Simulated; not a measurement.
Cell and atoms of molten Si₂₄O₂₄C₁₂N₁₂: The frame is taken from the liquid, at a set temperature of 3100 K (mean kinetic temperature of the stretch 3200 K), run with the CHGNet potential and a short-range wall. O and N atoms were pushed apart under 1.9 Å during the dynamics, to hinder bonds among them. The volume is set by the preparation, not predicted. It is a model cell: composition and starting density were chosen by hand, and all elements were melted together. Levels lie close to the Fermi energy in this frame, and no moments were tried. The stretch lasted under a few ps.

```yaml
crystal:
  lattice:
    - [9.89293, 0.00000, 0.00000]
    - [0.00000, 9.89293, 0.00000]
    - [0.00000, 0.00000, 9.89293]
  atoms:
    - { symbol: Si, position: [0.25918, 0.52835, 0.03705] }
    - { symbol: Si, position: [0.65079, 0.72320, 0.51707] }
    - { symbol: Si, position: [0.85581, 0.77621, 0.79469] }
    - { symbol: Si, position: [0.25250, 0.76339, 0.15016] }
    - { symbol: Si, position: [0.01595, 0.77730, 0.35451] }
    - { symbol: Si, position: [0.80436, 0.05472, 0.88062] }
    - { symbol: Si, position: [0.54468, 0.09193, 0.34109] }
    - { symbol: Si, position: [0.96908, 0.28982, 0.72204] }
    - { symbol: Si, position: [0.42331, 0.04757, 0.88651] }
    - { symbol: Si, position: [0.78804, 0.08197, 0.62277] }
    - { symbol: Si, position: [0.05617, 0.98701, 0.62224] }
    - { symbol: Si, position: [0.25924, 0.59350, 0.43936] }
    - { symbol: Si, position: [0.27187, 0.77662, 0.64925] }
    - { symbol: Si, position: [0.51294, 0.34281, 0.43223] }
    - { symbol: Si, position: [0.53300, 0.28987, 0.98848] }
    - { symbol: Si, position: [0.64373, 0.57786, 0.08049] }
    - { symbol: Si, position: [0.08408, 0.13399, 0.19984] }
    - { symbol: Si, position: [0.83749, 0.80902, 0.12142] }
    - { symbol: Si, position: [0.83013, 0.34914, 0.33141] }
    - { symbol: Si, position: [0.04269, 0.61121, 0.74175] }
    - { symbol: Si, position: [0.82700, 0.43550, 0.88304] }
    - { symbol: Si, position: [0.60038, 0.90849, 0.74439] }
    - { symbol: Si, position: [0.82464, 0.46102, 0.54265] }
    - { symbol: Si, position: [0.50134, 0.93020, 0.17394] }
    - { symbol: O, position: [0.11871, 0.65984, 0.38747] }
    - { symbol: O, position: [0.44858, 0.21514, 0.31655] }
    - { symbol: O, position: [0.32199, 0.92730, 0.10435] }
    - { symbol: O, position: [0.15924, 0.27323, 0.72195] }
    - { symbol: O, position: [0.69155, 0.71532, 0.13473] }
    - { symbol: O, position: [0.75033, 0.55948, 0.94539] }
    - { symbol: O, position: [0.89767, 0.91407, 0.68878] }
    - { symbol: O, position: [0.39024, 0.63444, 0.94309] }
    - { symbol: O, position: [0.43752, 0.44651, 0.03816] }
    - { symbol: O, position: [0.46799, 0.15142, 0.01712] }
    - { symbol: O, position: [0.98878, 0.06243, 0.33567] }
    - { symbol: O, position: [0.17403, 0.65238, 0.05644] }
    - { symbol: O, position: [0.96788, 0.68389, 0.87721] }
    - { symbol: O, position: [0.69221, 0.57216, 0.50296] }
    - { symbol: O, position: [0.97393, 0.39078, 0.56579] }
    - { symbol: O, position: [0.21588, 0.64168, 0.72502] }
    - { symbol: O, position: [0.18195, 0.89649, 0.62915] }
    - { symbol: O, position: [0.77263, 0.38018, 0.72022] }
    - { symbol: O, position: [0.94572, 0.69627, 0.20451] }
    - { symbol: O, position: [0.96325, 0.29216, 0.28119] }
    - { symbol: O, position: [0.66242, 0.39154, 0.32158] }
    - { symbol: O, position: [0.66291, 0.81628, 0.64029] }
    - { symbol: O, position: [0.92903, 0.62948, 0.62762] }
    - { symbol: O, position: [0.32046, 0.62932, 0.25982] }
    - { symbol: C, position: [0.76575, 0.88467, 0.35692] }
    - { symbol: C, position: [0.71952, 0.10016, 0.03983] }
    - { symbol: C, position: [0.71472, 0.24027, 0.03569] }
    - { symbol: C, position: [0.20308, 0.34732, 0.11051] }
    - { symbol: C, position: [0.48797, 0.77342, 0.41317] }
    - { symbol: C, position: [0.02914, 0.94551, 0.42679] }
    - { symbol: C, position: [0.05123, 0.87593, 0.02201] }
    - { symbol: C, position: [0.23549, 0.16510, 0.71392] }
    - { symbol: C, position: [0.64852, 0.03363, 0.14949] }
    - { symbol: C, position: [0.37973, 0.74278, 0.50320] }
    - { symbol: C, position: [0.37815, 0.76044, 0.95823] }
    - { symbol: C, position: [0.32916, 0.44190, 0.57650] }
    - { symbol: N, position: [0.72617, 0.78028, 0.39602] }
    - { symbol: N, position: [0.46025, 0.87525, 0.92567] }
    - { symbol: N, position: [0.32626, 0.33796, 0.48190] }
    - { symbol: N, position: [0.77292, 0.88831, 0.88870] }
    - { symbol: N, position: [0.19929, 0.22577, 0.10037] }
    - { symbol: N, position: [0.48604, 0.92147, 0.35043] }
    - { symbol: N, position: [0.30263, 0.14382, 0.83032] }
    - { symbol: N, position: [0.90542, 0.14830, 0.75631] }
    - { symbol: N, position: [0.63423, 0.08185, 0.74269] }
    - { symbol: N, position: [0.99269, 0.41742, 0.85740] }
    - { symbol: N, position: [0.04683, 0.99292, 0.03635] }
    - { symbol: N, position: [0.79747, 0.32128, 0.98183] }
```

These are PBE, scalar-relativistic without spin-orbit coupling (plane waves to 420 eV, PAW) values and carry that method's errors. Sampling: the zone centre alone; Fermi-Dirac width 0.1 eV; no spin polarisation. One k-point is coarse where levels lie close to the Fermi energy, as here: forces can move by some tenths of an eV/Å on a denser mesh.

**Question.** What static pressure (without the ions' kinetic part) does the frame have on this sampling and cutoff?

**Answer.** 4.87 GPa

**Question.** Give the DFT forces beside those of the CHGNet potential, and the mean absolute difference of the components.

**Answer.** 
| atom | Fx | Fy | Fz | Fx CHGNet | Fy CHGNet | Fz CHGNet |
|---|---|---|---|---|---|---|
| Si1 | 5.81 | -7.58 | -0.28 | 4.50 | -5.52 | 0.22 |
| Si2 | -6.69 | -4.02 | -1.09 | -5.43 | -3.42 | -0.75 |
| Si3 | 0.45 | 0.75 | -0.75 | 1.17 | 0.27 | -0.14 |
| Si4 | 1.18 | 2.16 | 0.39 | 1.84 | 1.41 | 0.25 |
| Si5 | -0.86 | 0.45 | -3.48 | -1.84 | -0.56 | -2.22 |
| Si6 | -0.94 | 1.55 | 0.05 | -0.67 | 0.74 | -1.20 |
| Si7 | 3.03 | -1.98 | 0.55 | 2.63 | -2.17 | -0.56 |
| Si8 | 4.54 | 8.13 | -0.84 | 3.14 | 6.50 | -0.43 |
| Si9 | 0.64 | -0.53 | 1.62 | 1.28 | -1.19 | 1.48 |
| Si10 | -0.72 | 1.14 | -0.54 | -0.39 | 0.47 | 1.49 |
| Si11 | -3.17 | 3.25 | -2.43 | -4.13 | 2.41 | -2.13 |
| Si12 | 2.96 | 1.46 | -1.53 | 2.57 | 2.29 | -1.90 |
| Si13 | 6.36 | -2.91 | -0.84 | 5.18 | -4.44 | 0.29 |
| Si14 | 0.16 | -2.26 | -0.63 | 0.03 | -0.57 | -1.40 |
| Si15 | -0.80 | 5.50 | 0.46 | -0.58 | 4.56 | 0.43 |
| Si16 | -1.03 | -3.70 | -1.18 | 0.01 | -2.40 | -1.35 |
| Si17 | -2.19 | -1.30 | 1.54 | -2.11 | -0.50 | 0.99 |
| Si18 | 0.00 | -0.33 | 1.28 | 0.25 | -0.89 | 1.18 |
| Si19 | -4.43 | 2.61 | 2.06 | -2.68 | 1.63 | 1.70 |
| Si20 | 1.16 | -4.50 | 3.14 | 0.74 | -3.48 | 2.75 |
| Si21 | 0.85 | 2.23 | -5.11 | 1.26 | 2.75 | -5.60 |
| Si22 | -3.10 | 3.80 | 6.29 | -1.35 | 4.12 | 5.44 |
| Si23 | -0.50 | 0.37 | 1.85 | -1.06 | 0.54 | 2.58 |
| Si24 | -1.80 | -1.09 | -1.33 | -2.20 | -1.46 | -0.57 |
| O25 | -1.01 | -1.27 | 1.91 | -0.66 | -1.11 | 1.55 |
| O26 | -0.54 | 1.97 | -0.60 | -0.03 | 0.95 | -0.28 |
| O27 | 0.74 | 0.46 | 4.53 | 0.73 | -0.86 | 3.90 |
| O28 | -0.77 | -0.34 | -0.66 | -1.22 | -0.78 | -1.08 |
| O29 | 1.07 | 3.19 | 0.72 | 0.99 | 2.98 | 0.76 |
| O30 | -1.58 | 3.18 | 0.18 | -2.14 | 2.31 | 0.65 |
| O31 | 2.71 | -1.46 | -1.50 | 2.08 | -1.17 | -1.66 |
| O32 | 1.33 | 1.52 | -2.77 | 0.86 | 2.07 | -1.49 |
| O33 | -0.31 | -2.82 | 0.21 | 0.61 | -3.63 | 0.03 |
| O34 | -2.85 | -4.32 | -0.63 | -2.16 | -2.18 | -0.31 |
| O35 | 1.57 | -2.73 | 1.16 | 2.01 | -3.33 | 1.52 |
| O36 | -4.35 | 1.66 | 0.44 | -3.35 | 1.93 | -0.05 |
| O37 | 0.87 | 1.15 | -2.00 | 0.65 | 1.10 | -1.58 |
| O38 | 1.45 | -3.41 | 2.50 | 1.57 | -2.59 | 1.77 |
| O39 | 1.00 | -2.57 | 2.28 | 1.52 | -2.23 | 1.39 |
| O40 | -3.47 | -0.18 | 0.41 | -2.95 | 0.14 | 0.12 |
| O41 | -0.32 | 0.07 | 1.22 | -0.14 | 1.22 | 0.39 |
| O42 | 0.22 | 1.59 | -1.40 | 0.18 | 1.71 | -1.30 |
| O43 | -0.47 | 2.18 | 2.17 | -0.12 | 2.54 | 1.56 |
| O44 | 2.33 | -1.45 | -2.63 | 1.92 | -1.11 | -2.37 |
| O45 | 1.10 | -1.67 | -1.44 | -0.68 | -1.47 | -0.21 |
| O46 | 1.80 | -1.49 | 0.18 | 1.92 | -1.48 | -0.69 |
| O47 | -0.95 | 0.94 | -0.80 | -1.03 | 0.39 | -0.69 |
| O48 | -0.36 | 0.29 | -0.83 | -0.23 | 0.47 | -0.82 |
| C49 | 1.82 | 2.50 | -1.83 | 1.83 | 1.57 | -1.90 |
| C50 | 0.01 | -0.26 | 3.16 | -0.51 | -1.71 | 2.81 |
| C51 | -0.80 | 1.39 | -0.79 | -1.30 | 2.09 | 0.02 |
| C52 | 0.12 | 2.24 | -0.64 | 0.14 | 1.60 | -0.40 |
| C53 | -1.98 | 1.92 | 2.71 | -2.33 | 2.75 | 2.58 |
| C54 | -0.65 | 2.24 | -1.60 | -1.04 | 3.30 | -1.49 |
| C55 | -0.24 | -1.14 | 0.53 | 0.10 | -1.86 | 0.59 |
| C56 | -2.51 | -0.03 | 2.76 | 0.27 | 0.58 | 3.51 |
| C57 | 0.13 | -0.47 | -0.73 | 0.67 | 1.59 | -0.83 |
| C58 | 0.05 | -1.25 | -0.12 | -0.04 | -0.55 | -1.40 |
| C59 | 0.40 | 1.37 | 1.28 | 1.33 | 3.03 | -0.45 |
| C60 | -1.47 | -3.56 | -5.27 | -1.01 | -4.67 | -6.29 |
| N61 | 4.54 | 2.23 | -4.47 | 4.23 | 2.11 | -3.66 |
| N62 | 0.46 | -2.10 | -2.03 | -0.91 | -2.94 | -1.28 |
| N63 | 0.97 | 5.04 | 4.45 | 1.41 | 5.57 | 5.28 |
| N64 | -1.80 | -2.01 | 0.93 | -2.03 | -1.30 | 0.90 |
| N65 | -0.13 | 0.91 | -0.61 | -0.14 | 0.03 | 0.41 |
| N66 | 0.09 | -0.89 | -0.12 | -0.91 | -2.50 | 0.56 |
| N67 | -1.02 | -0.01 | -3.61 | -2.10 | -0.26 | -3.90 |
| N68 | -2.83 | -4.97 | 1.77 | -2.17 | -3.75 | 0.77 |
| N69 | 1.78 | -1.66 | 0.15 | 1.36 | -1.20 | -0.13 |
| N70 | 2.50 | 1.78 | -3.05 | 2.23 | 1.76 | -3.40 |
| N71 | 0.15 | 4.61 | 1.03 | -0.03 | 4.19 | 0.97 |
| N72 | 0.26 | -5.55 | 4.23 | -1.55 | -6.35 | 5.08 |
(forces in eV/Å)
Mean absolute difference 0.633 eV/Å against an r.m.s. DFT component of 2.38 eV/Å.
